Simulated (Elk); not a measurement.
```
WC
1.0
    1.46227    -2.53274     0.00000
    1.46227     2.53274     0.00000
    0.00000     0.00000     2.85420
W C
1 1
Direct
  0.00000   0.00000   0.01752
  0.33333   0.66667   0.50000
```

Method: LDA (PW92), all-electron FP-LAPW, Elk's shipped species files, default APW+lo basis (Elk).

The set-up and first iterations of an Elk log for WC (P3m1, 2 atoms in the cell):

```
│ Elk code version 10.2.4 │

All units are atomic (Hartree, Bohr, etc.)

│ Ground-state run starting from atomic densities │

Lattice vectors :
   2.763299490      -4.786175113       0.000000000
   2.763299490       4.786175113       0.000000000
   0.000000000       0.000000000       5.393656305

Unit cell volume      :    142.6690619
Brillouin zone volume :    1.738640530

Muffin-tin inner radius fraction :   0.1000000000E-01

Nuclei treated as point charges

Species :    1 (W)
 parameters loaded from : W.in
 name : tungsten
 nuclear charge    :   -74.00000000
 electronic charge :    74.00000000
 atomic mass :    335119.8190
 muffin-tin radius :    2.475830894
 number of radial points in muffin-tin :    697
 atomic positions (lattice), magnetic fields (Cartesian) :
   1 :   0.00000000  0.00000000  0.00000000    0.00000000  0.00000000  0.00000000

Species :    2 (C)
 parameters loaded from : C.in
 name : carbon
   [... lines left out ...]

Muffin-tin radius times maximum |G+k| :    7.000000000
 using average radius
Maximum |G+k| for APW functions       :    3.441971401
Maximum (1/2)|G+k|²                   :    5.923583563
Maximum |G| for potential and density :    12.00000000
 potential will be trimmed for |G| > 2 gkmax
Constant for pseudocharge density :    7
Radial integration step length :    4

G-vector grid sizes :     24    24    21
Number of G-vectors :     4185

Maximum angular momentum used for
 APW functions                      :    8
 outer part of muffin-tin           :    6
 inner part of muffin-tin           :    1

Total nuclear charge    :   -80.00000000
Total core charge       :    48.00000000
Total valence charge    :    32.00000000
Total excess charge     :    0.000000000
Total electronic charge :    80.00000000

Effective Wigner radius, rₛ :   0.7522873108

Number of empty states         :    8
Total number of valence states :   24
Total number of core states    :   48

Total number of local-orbitals :   37

Exchange-correlation functional :      3     0     0
 Perdew-Wang/Ceperley-Alder, Phys. Rev. B 45, 13244 (1992)
 gradient requirement :    0
 local density approximation (LDA)

Smearing type :    3
 Fermi-Dirac
Smearing width :   0.3674930000E-02
Effective electronic temperature (K) :    1160.451112

Mixing type :    3
 Broyden mixing, J. Phys. A: Math. Gen. 17, L317 (1984)

Kohn-Sham potential initialised from atomic data
│ Self-consistent loop started │
│ Loop number : 1 │
 total energy                :     -16181.1296464
│ Loop number : 2 │
 total energy                :     -16181.8732205
RMS change in Kohn-Sham potential (target) :   0.3406379777     (  0.3700000000E-15)
Absolute change in total energy (target)   :   0.7435741046     (  0.3700000000E-13)
│ Loop number : 3 │
 total energy                :     -16186.4930073
RMS change in Kohn-Sham potential (target) :   0.2546106805     (  0.3700000000E-15)
Absolute change in total energy (target)   :    4.805680366     (  0.3700000000E-13)
│ Loop number : 4 │
 total energy                :     -16189.7980508
RMS change in Kohn-Sham potential (target) :   0.1774289368     (  0.3700000000E-15)
Absolute change in total energy (target)   :    4.506463586     (  0.3700000000E-13)
│ Loop number : 5 │
 total energy                :     -16192.1852207
RMS change in Kohn-Sham potential (target) :   0.9899507553E-01 (  0.3700000000E-15)
Absolute change in total energy (target)   :    3.513785789     (  0.3700000000E-13)
│ Loop number : 6 │
 total energy                :     -16193.7708589
RMS change in Kohn-Sham potential (target) :   0.3447930913E-01 (  0.3700000000E-15)
Absolute change in total energy (target)   :    2.464084709     (  0.3700000000E-13)
│ Loop number : 7 │
 total energy                :     -16194.6542673
RMS change in Kohn-Sham potential (target) :   0.1195651257E-02 (  0.3700000000E-15)
   [... lines left out ...]
```

### Question
Will this run converge, and how will it end?

### Answer
The run stopped at the limit of 200 iterations, formally unconverged, because its targets (3.7e-14 Ha for the energy, 3.7e-16 Ha for the potential) lie far below the numerical noise. The total energy itself had long settled, and ends at -16194.5609481 Ha; the changes that remain are only noise. The log goes on:

```
Absolute change in total energy (target)   :   0.7315611583E-07 (  0.3700000000E-13)
│ Loop number : 134 │
 total energy                :     -16194.5609480
   [... lines left out ...]
RMS change in Kohn-Sham potential (target) :   0.3832600776E-08 (  0.3700000000E-15)
Absolute change in total energy (target)   :   0.5229230737E-07 (  0.3700000000E-13)
│ Loop number : 198 │
 total energy                :     -16194.5609481
RMS change in Kohn-Sham potential (target) :   0.3564536908E-08 (  0.3700000000E-15)
Absolute change in total energy (target)   :   0.8134156815E-07 (  0.3700000000E-13)
│ Loop number : 199 │
 total energy                :     -16194.5609482
RMS change in Kohn-Sham potential (target) :   0.3900496637E-08 (  0.3700000000E-15)
Absolute change in total energy (target)   :   0.7193375495E-07 (  0.3700000000E-13)
│ Loop number : 200 │
Reached self-consistent loops maximum

Energies :
 Fermi                       :     0.509455025532
 total energy                :     -16194.5609481

Density of states at Fermi energy :    13.65043604
 (states/Hartree/unit cell)

Estimated indirect band gap :   0.3929052906E-02
 from k-point      1 to k-point     36
Estimated direct band gap   :   0.5341132689E-01
 at k-point     36

Charges :
 core                        :    48.00000000
 valence                     :    32.00000000
 interstitial                :    3.167373105
 muffin-tins (core leakage)
  species :    1 (W)
   atom    1                 :    72.13233402     (  0.1222476250E-05)
  species :    2 (C)
   atom    1                 :    4.700292876     (  0.2453306746E-04)
 total in muffin-tins        :    76.83262689
 total calculated charge     :    79.99262369
 total charge                :    80.00000000
 error                       :   0.7376312430E-02

│ Self-consistent loop stopped │
```

The starting cell has typed, rounded lattice constants, without a prior relaxation at this level. Its lattice was rescaled by up to half a per cent. One atom was moved a little off its site on purpose. Spin-orbit coupling is off. Values depend on the basis (sphere radii, cutoffs, local orbitals), which need not be converged.

The run was DFT, LDA (PW92), all-electron FP-LAPW, Elk's shipped species files, default APW+lo basis. Main settings of its input:

* **xctype**: 3
* **rgkmax**: 7
* **stype**: 3
* **swidth**: 0.00367493 Ha
* **ngridk**: 6 6 5
* **epspot**: 3.7e-16 Ha
* **epsengy**: 3.7e-14 Ha
